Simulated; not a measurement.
The slab is Si(100) 2x1 dimer surface, one row of 4 dimers, 5 layers, bottom layer H-capped and fixed, every top atom capped by H; cell 7.7 x 15.3 Å; two neighbouring H replaced by SH; about 5 Å thick over the host's atoms, 24 atoms held; the lower dihydride is canted and the layers over it are shifted sideways by a few tenths of an Å, alike in all states. The numbers are results of PBE-D3(BJ) (plane waves to 420 eV, PAW), not measurements. k mesh 2 x 1 x 1. The slab states were run without spin polarisation. A thicker slab, a larger cell or a denser mesh can move such energies by a tenth of an eV or more. Barriers come from a climbing-image nudged elastic band between relaxed ends, or a saddle search from its top (force threshold 0.05 eV/Å), without zero-point or thermal terms. A partial Hessian shows a single imaginary mode at the top, within the atoms moved. The ends were relaxed from one prepared geometry each.

The reaction: the surface fragment of SiF4 exchanges a second ligand with a neighbouring S-H group. It starts from the surface left by an earlier step (SiF4 exchanges a ligand with a surface S-H group and HF forms), after HF has left. Bonds to break: S(64)-H(65), Si(a0)-F(a4). Bonds to form or keep: S(64)-Si(a0), H(65)-F(a4).

Relaxed start, atoms near the reaction:

| atom | x (Å) | y (Å) | z (Å) |
|---|---|---|---|
| Si(5) | 1.058 | 6.391 | 6.383 |
| H(30) | 1.134 | 4.476 | 9.012 |
| Si(32) | 1.683 | 8.295 | 7.627 |
| Si(33) | 1.663 | 12.153 | 7.627 |
| Si(34) | 4.094 | 8.290 | 7.546 |
| Si(35) | 4.060 | 12.191 | 7.607 |
| Si(36) | 1.059 | 10.225 | 6.424 |
| Si(38) | 4.719 | 10.260 | 6.423 |
| H(60) | 1.136 | 12.147 | 9.029 |
| H(61) | 4.598 | 12.276 | 8.997 |
| S(62) | 4.926 | 7.759 | 9.516 |
| S(64) | 1.088 | 8.207 | 9.699 |
| H(65) | 2.350 | 7.914 | 10.119 |
| Si(a0) | 5.260 | 9.579 | 10.498 |
| F(a1) | 5.856 | 9.262 | 11.934 |
| F(a2) | 6.298 | 10.514 | 9.734 |
| F(a4) | 3.932 | 10.430 | 10.706 |

### Question
What does the calculation give for this step?

### Answer
Barrier 2.09 eV forward and 1.42 eV back, reaction energy +0.67 eV.

### Question
How long are the bonds that change, at the top of the path? Take each distance to the nearest periodic image, since the cell repeats every 7.7 Å along x.

### Answer
| pair | start (Å) | top (Å) | end (Å) |
|---|---|---|---|
| S(64)-H(65) | 1.36 | 1.92 | 2.17 |
| S(64)-Si(a0) | 3.84 | 2.94 | 2.15 |
| H(65)-F(a4) | 3.03 | 1.07 | 0.95 |
| Si(a0)-F(a4) | 1.59 | 2.12 | 4.05 |
